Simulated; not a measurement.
Band offset of Si/ZnS (110) on Si by the potential line-up, from a (110) superlattice of 7 layers of Si and 7 of ZnS (both in the zinc blende type), in-plane lattice that of Si strained by +1 %; the cell holds Si14Zn7S7. Offsets are the edge of ZnS less that of Si.

Levels used, each named beside its values: PBE (plane waves to 420 eV, PAW); HSE06 (plane waves to 420 eV, PAW); HSE06 with spin-orbit coupling (plane waves to 420 eV, PAW). Geometries and values that name no level are of the first. Values not marked SOC have no spin–orbit coupling; PBE gaps are too small against experiment. Its k-point mesh 6×5×1, Fermi–Dirac width 0.01 eV. HSE06 ran on meshes of its own (4×3×1, 5×4×5, 4×3×5); its edges and gaps are taken over the mesh and over extra points off it, mostly where PBE has its edges.

```tsv
quantity (eV)	Si	ZnS
valence edge over the bulk's mean potential (HSE06)	4.265	1.364
conduction edge over the same (HSE06)	5.363	4.410
```

In the superlattice the mean electrostatic potential energy in ZnS lies +1.204 eV against that in Si (PBE).

Problem. Work out the offsets.

Solution. Valence: 1.364 − (4.265) + (+1.204) = -1.70 eV. Conduction: 4.410 − (5.363) + (+1.204) = +0.25 eV.
